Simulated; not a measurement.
Fermi-surface figures of metals: Cu (Fm-3m) under several functionals (unnamed code without spin-orbit coupling). The PBE cell:

Cu is taken in the cubic space group Fm-3m (No. 225), the fcc (Cu type) structure, Pearson symbol cF4. Cell: a = 3.6290 Å, b = 3.6290 Å, c = 3.6290 Å, α = 90.00°, β = 90.00°, γ = 90.00°. Cu on 4a is coordinated by 12 Cu at 2.566 Å (cuboctahedral). (Neighbours: up to the widest gap in distance over summed covalent radii, below 1.35, at either atom.)
(The calculation used a cell of 1 atom; values per cell refer to that cell.)

```
Functional  cell relaxed with  volume (Å³/atom)  density of states at the Fermi level per atom  Drude plasma energy  root-mean-square Fermi velocity  resistivity times mean free path
----------  -----------------  ----------------  ---------------------------------------------  -------------------  -------------------------------  --------------------------------
PBE                       PBE             11.95                                 0.31 states/eV               8.9 eV                    10.8 ×10⁵ m/s                   6.7 ×10⁻¹⁶ Ω·m²
PBEsol                 PBEsol             11.32                                 0.30 states/eV               9.1 eV                    10.9 ×10⁵ m/s                   6.5 ×10⁻¹⁶ Ω·m²
r2SCAN                 PBEsol             11.32                                            ___                  ___                              ___                               ___
```

Q: Given the cheaper levels, estimate the r2SCAN row.

A: 
- r2SCAN, density of states at the Fermi level per atom: 0.28 states/eV
- r2SCAN, Drude plasma energy: 9.3 eV
- r2SCAN, root-mean-square Fermi velocity: 11.5 ×10⁵ m/s
- r2SCAN, resistivity times mean free path: 6.5 ×10⁻¹⁶ Ω·m²

For the density of states at the Fermi level per atom, PBE gives 0.31 states/eV and r2SCAN 0.28 states/eV: PBE lies 8 % above.

Metals at this level; values at 300 K, both spins, means over directions. As a rough test of the mesh, the Fermi surface's area from every second k point is nearly the same for all three functionals. The product of resistivity and mean free path takes one path for all states. Spin-orbit coupling is left out.
